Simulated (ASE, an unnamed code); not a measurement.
One thermal frame of NiSi2 (fluorite type), cell Si64Ni32, with the crystal as the starting point [in the CHGNet run: it stayed crystalline; mean temperature 301 K (target 300 K); density 4.73 g/cm³], 300 K, computed in the unnamed code (plane waves, PAW) at several levels on the same positions and k-sampling (one point, (1/4, 1/4, 1/4)); no spin polarisation or spin-orbit coupling.

The frame comes from MD with CHGNet (ASE). The base level is PBE (cutoff 420 eV), whose static pressure on this k-sampling is 4.1 GPa. On the run's last frame a denser k-mesh moved the forces by 0.044 eV/Å rms, the static pressure by -0.17 GPa and the free energy by -5 meV/atom, which is about how far such values are converged. CHGNet's forces on these frames are only 0.42 times the DFT ones, so the atoms are displaced more than DFT's own dynamics would at this temperature. That check is the base level's. Differences between levels on one k-sampling err less than the absolute values. Cutoffs of the other levels: 500 eV for r2SCAN, the files' default (420 eV for most) otherwise. Volume per atom 13.46 Å³.

| level | static pressure less the base's (GPa) | rms force change from the base (eV/Å) | cost |
|---|---|---|---|
| PBE | 0 | 0 | (base) |
| r2SCAN | (withheld) | (withheld) | roughly 5 core-minutes |
| PBEsol | (withheld) | 0.03 | about 90 core-seconds (a rough figure) |
| LDA | (withheld) | 0.07 | very roughly 90 core-seconds |

### Question
Complete the blanks.

### Answer

- r2SCAN, static pressure less the base's (GPa): -4.9
- r2SCAN, rms force change from the base (eV/Å): 0.05
- PBEsol, static pressure less the base's (GPa): -4.6
- LDA, static pressure less the base's (GPa): -7.8

The unnamed code is a first-principles code.
